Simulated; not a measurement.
TaAs, alloy series

Consider TaAs (space group I4_1md, No. 109; a = 3.442 Å, c = 11.712 Å).

The other end (x = 1) is TaBi (space group I4_1md, No. 109; a hypothetical phase, not in the database extracts checked): 22.82 Å³/atom, gap zero; this end may not be an ambient phase.

Bi replaces a fraction x of As; each row is one arrangement (x, atoms in the cell, starting space group or random), fully relaxed.

All numbers come from r2SCAN/PAW, spin-orbit coupling left out.

Notes on the quantities. deviation of the volume from the linear: Vegard-type) interpolation; mixing energy: to 0.01 eV only: unlike meshes or grids; against an end that may be hypothetical.

```csv
case,density,deviation of the volume from the linear,mixing energy
base,12.25 g/cm³,–,–
"x(Bi) = 0.25, 8 atoms, Pmm2",12.84 g/cm³,0.0 %,+0.05 eV/atom
"x(Bi) = 0.5, 4 atoms, Imm2",13.33 g/cm³,?,+0.05 eV/atom
"x(Bi) = 0.5, 8 atoms, Pc",13.31 g/cm³,?,+0.12 eV/atom
"x(Bi) = 0.75, 8 atoms, Cm",13.77 g/cm³,+0.2 %,+0.02 eV/atom
```

Task: What belongs in the blanks?

Result: 
- x(Bi) = 0.5, 4 atoms, Imm2, deviation of the volume from the linear: +0.1 %
- x(Bi) = 0.5, 8 atoms, Pc, deviation of the volume from the linear: +0.3 %

Each cell is one ordered arrangement of few atoms, which overstates ordering effects compared with a random alloy. Spin-orbit coupling, missing from the scalar runs, can matter with Bi and Ta. Whether these cells are dynamically stable was not tested. The final runs are not spin-polarised.
